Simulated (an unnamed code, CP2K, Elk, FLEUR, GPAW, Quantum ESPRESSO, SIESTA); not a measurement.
**Bi₂TeSe₂ (R3m, 5 atoms in the cell) computed with different codes at matched settings**

Self-consistent single point, at a second geometry (lattice scaled by 0.98). First geometry:

```xyz
5
Lattice="2.1218 1.2250 10.2465 -2.1218 1.2250 10.2465 0.0000 -2.4501 10.2465" Properties=species:S:1:pos:R:3 pbc="T T T"
Bi     0.0000     0.0000    18.6439
Bi     0.0000     0.0000    12.1972
Te     0.0000     0.0000     6.6078
Se     0.0000     0.0000     0.0747
Se     0.0000     0.0000    23.9558
```

Shared settings, as the unnamed code writes them: kpoints.mp_grid.grid = 4 4 4; scf.occupations.method = fermi_dirac; scf.occupations.width = 0.05 eV. Potentials and cutoffs stand in the table.

```csv
code,model,ΔF from the first geometry (meV/atom),pressure (GPa),largest force (eV/Å),gap on the mesh (eV),cutoff
CP2K,"PBEsol, GPW, DZVP-MOLOPT-SR-GTH basis, GTH-PBE potentials (GTH_POTENTIALS)",24.2,4.10,0.889,0.540,grid 400 Ry
SIESTA,"GGA PBEsol, numerical atomic orbitals DZP, PseudoDojo PBEsol standard norm-conserving potentials (rewritten from UPF to PSML)",21.4,3.84,0.900,0.560,grid 300 Ry
GPAW,"PBEsol, GPAW PAW datasets PBEsol (made by gpaw-setup)",-0.1,1.79,0.487,0.515,600 eV
Elk,"PBEsol, all-electron FP-LAPW, Elk's shipped species files, default APW+lo basis",27.9,–,–,0.528,default
Quantum ESPRESSO,"PBEsol, SSSP 1.1.2 efficiency (PBE) pseudopotentials",1.6,1.68,0.537,0.529,40 Ry
FLEUR,"PBEsol, all-electron FLAPW (FLEUR), scalar-relativistic valence",8.1,–,0.553,0.545,Kmax 4 1/bohr
unnamed code,"PBEsol, PAW files made with PBE",1.2,1.92,0.505,0.532,default
```

Size of the force on each atom (eV/Å): Sizes of forces hide their directions.

```tsv
code	Bi1	Bi2	Te3	Se4	Se5
CP2K	0.529	0.338	0.889	0.104	0.803
SIESTA	0.566	0.492	0.900	0.071	0.898
GPAW	0.325	0.165	0.487	0.111	0.437
Quantum ESPRESSO	0.358	0.182	0.537	0.100	0.460
FLEUR	0.248	0.195	0.505	0.099	0.553
unnamed code	0.333	0.162	0.505	0.106	0.440
```

A dash marks a value that a program does not give, or that is left out as unsure.

Gaps are read on the mesh.

On the unnamed code's run: spin-orbit coupling is off.

The spread over the programs that give each value: ΔF from the first geometry within 28.0 meV/atom; pressure within 2.42 GPa; largest force within 0.413 eV/Å; gap on the mesh within 0.045 eV.

CP2K and SIESTA use small atom-centred bases, whose incompleteness enters pressures, forces and empty levels differently from a plane-wave cutoff. Elk and FLEUR treat all electrons, but the usual bases taken here (sphere radii, linearisation, local orbitals, empty states) were not tested for convergence, so the values are no reference for the others. Their ΔF (Elk 27.9, FLEUR 8.1 meV/atom) lies well above the plane-wave programs' -0.1 to 1.6 meV/atom. So small an energy difference is easily swamped by basis error that changes with the cell, and these two values should not be read as the energy of compression. The unnamed code's pressure is given at a fixed set of plane waves, as the other plane-wave codes print theirs. In the pressure, CP2K (by 2.30) and SIESTA (by 2.05) lie more than 1 GPa from the median of the plane-wave programs. In the force vectors, CP2K (by 0.384), SIESTA (by 0.458) and FLEUR (by 0.113) lie more than 0.08 eV/Å from the median of the plane-wave programs.

The starting cell comes from a database of computed structures (which also holds hypothetical and non-ambient phases and stackings), without a prior relaxation at this level. For this run, on top of that: lattice scaled by 0.98.

Keys are those of the unnamed code.
